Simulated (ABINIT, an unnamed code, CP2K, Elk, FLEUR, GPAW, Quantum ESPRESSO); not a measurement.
# One structure in several programs: AgGaSe₂ (I-42d, 8 atoms in the cell)

Self-consistent single point.

```xyz
8
Lattice="-2.9513 2.9513 5.3606 2.9513 -2.9513 5.3606 2.9513 2.9513 -5.3606" Properties=species:S:1:pos:R:3 pbc="T T T"
Ga     0.0000     0.0000     5.3606
Ga     2.9513     0.0000     2.6803
Ag     0.0000     0.0000     0.0000
Ag     0.0000     2.9513     2.6803
Se     1.2395     1.4756     6.7007
Se     1.4756    -1.2395     4.0204
Se     1.7117     1.4756     1.3401
Se     1.4756     4.1908    -1.3401
```

All programs got the same cell, k-point mesh and kind of occupations (in the unnamed code's words: kpoints.mp_grid.grid = 3 3 3; scf.occupations.method = fermi_dirac; scf.occupations.width = 0.0015 Ry); potentials, basis and cutoffs are each program's usual ones.

```
code                                                                                     model  pressure (GPa)  largest force (eV/Å)  gap on the mesh (eV)  k-points           cutoff
----------------  ----------------------------------------------------------------------------  --------------  --------------------  --------------------  --------  ---------------
GPAW                                              PBE, GPAW PAW datasets PBE (gpaw-data 1.0.1)            7.67                 0.973                 0.729         6           600 eV
ABINIT                PBE, norm-conserving pseudopotentials (PseudoDojo nc-sr-05 PBE standard)            6.94                 0.828                 0.703         6            86 Ry
FLEUR                             PBE, all-electron FLAPW (FLEUR), scalar-relativistic valence               –                 0.816                 0.712         6  Kmax 3.9 1/bohr
Elk               PBE, all-electron FP-LAPW, Elk's shipped species files, default APW+lo basis               –                     –                 0.669         7         rgkmax 7
unnamed                                                                 PBE, default PAW files            6.83                 0.818                 0.708         6          default
CP2K                   PBE, GPW, DZVP-MOLOPT-SR-GTH basis, GTH-PBE potentials (GTH_POTENTIALS)            7.80                 0.851                 0.695        14      grid 600 Ry
Quantum ESPRESSO                               PBE, PSlibrary ultrasoft (PBE) pseudopotentials            7.37                 0.870                 0.686         6            70 Ry
```

A dash marks a value that a program does not give, or that is left out as unsure.

Gaps are read on the mesh.

The spread over the programs that give each value: pressure within 0.97 GPa; largest force within 0.157 eV/Å; gap on the mesh within 0.060 eV.

The starting cell has typed, rounded lattice constants, without a prior relaxation at this level. Its lattice was rescaled by a random factor within 2.5 % of one. On the unnamed code's run: In the base run, with a pressure of about 7 GPa the cell is away from its equilibrium volume at this level.

### Question
Why do the programs differ, and what cannot be compared?

### Answer
Differences of this kind can come from the potentials, where these differ, and from what each basis and cutoff leave unconverged. The valence holds different numbers of electrons (GPAW 64, ABINIT 128, FLEUR 124, the unnamed code 128, CP2K 72, Quantum ESPRESSO 72). The zero of total energies and Fermi levels follows the potentials and each program's conventions, so they are not compared here. CP2K uses small atom-centred bases, whose incompleteness enters pressures, forces and empty levels differently from a plane-wave cutoff. FLEUR and Elk treat all electrons, but the usual bases taken here (sphere radii, linearisation, local orbitals, empty states) were not tested for convergence, so the values are no reference for the others. The unnamed code's pressure is given at a fixed set of plane waves, as the other plane-wave codes print theirs; with its correction for the finite basis it is 6.87 GPa. The unnamed code's smearing width was typed in Ry to four decimals, so it matches the others to a few per cent. The programs reduce the same mesh by symmetry to different extents, which changes the work and not the result.

Left out of this page: SIESTA (unsound by tests on forces, stress, charge or solver warnings).

Keys are those of the unnamed code.
